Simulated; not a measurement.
Start of a relaxation of Ga(P,N) alloy cell Ga8N3P5 (zinc blende start), prepared with a machine-learned potential:

```
CELL_PARAMETERS angstrom
     -0.02056     5.18966     5.18966
      5.16910     0.00000     5.16910
      5.16910     5.16910     0.00000
ATOMIC_POSITIONS crystal
  Ga 0.95452 0.01571 0.01406
  Ga 0.95452 0.01571 0.51571
  Ga 0.99875 0.50042 0.00042
  Ga 0.95452 0.51406 0.51571
  Ga 0.52829 0.02347 0.97412
  Ga 0.53320 0.98893 0.48893
  Ga 0.52829 0.47412 0.97412
  Ga 0.52829 0.47412 0.52347
  P  0.13545 0.11224 0.12616
  P  0.13371 0.12210 0.62210
  P  0.13545 0.62616 0.12616
  P  0.13545 0.62616 0.61224
  N  0.62265 0.12760 0.12214
  N  0.62265 0.12760 0.62760
  P  0.61159 0.62947 0.12947
  N  0.62265 0.62214 0.62760
```

These are PBE (plane waves to 420 eV, PAW) values and carry that method's errors. No spin–orbit coupling. Its k-point mesh 4×4×4, Fermi–Dirac width 0.01 eV.

Held fixed: nothing of the cell; free forces relaxed under 0.03 eV/Å.

### Question
What does it relax into, and how much energy is released?

### Answer
The energy falls by 0.237 eV, and the end has space group R3m, which the start had and the run cannot lower.

```
CELL_PARAMETERS angstrom
     -0.00982     5.17792     5.17792
      5.16811     0.00000     5.16811
      5.16811     5.16811     0.00000
ATOMIC_POSITIONS crystal
  Ga 0.96362 0.01308 0.01022
  Ga 0.96362 0.01308 0.51308
  Ga 0.99885 0.50038 0.00038
  Ga 0.96362 0.51022 0.51308
  Ga 0.52358 0.02047 0.97798
  Ga 0.52678 0.99107 0.49107
  Ga 0.52358 0.47798 0.97798
  Ga 0.52358 0.47798 0.52047
  P  0.12684 0.12134 0.12591
  P  0.12569 0.12477 0.62477
  P  0.12684 0.62591 0.12591
  P  0.12684 0.62591 0.62134
  N  0.62828 0.12799 0.11574
  N  0.62828 0.12799 0.62799
  P  0.62171 0.62610 0.12610
  N  0.62828 0.61574 0.62799
```
